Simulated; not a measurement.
Base system: GaCo in the CsCl type structure (space group Pm-3m, No. 221; not spin-polarised; relaxed with 0.1 eV smearing).

```
CELL_PARAMETERS angstrom
      2.84068     0.00000     0.00000
      0.00000     2.84068     0.00000
      0.00000     0.00000     2.84068
ATOMIC_POSITIONS crystal
  Ga 0.50000 0.50000 0.50000
  Co 0.00000 0.00000 0.00000
```

Cartesian axes are those of the cell as printed.

Method: PBEsol (plane waves to 420 eV, PAW, no SOC).

Before the change:

* **Shortest interatomic distance**: 2.460 Å
* **Pressure**: 0.0 GPa

The change: biaxial strain −0.70 %, plane normal [001], relaxed out of plane (Cartesian); in-plane vectors clamped, the third vector and the atoms free.

Question: Predict the new shortest interatomic distance, out-of-plane strain, energy relative to the base and pressure.

Answer: The shortest interatomic distance drops by 0.0025 Å (2.460 Å → 2.458 Å); the out-of-plane strain comes out as +1.08 %; the energy rises by 0.5 meV/atom; the pressure (mean of the normal stresses, compression positive) goes from zero to 0.7 GPa.

No phonon test of stability was made. Starting moments died away, wholly or in part, for the base; another magnetic solution may exist. All final runs are without spin polarisation.

The program is a first-principles code.
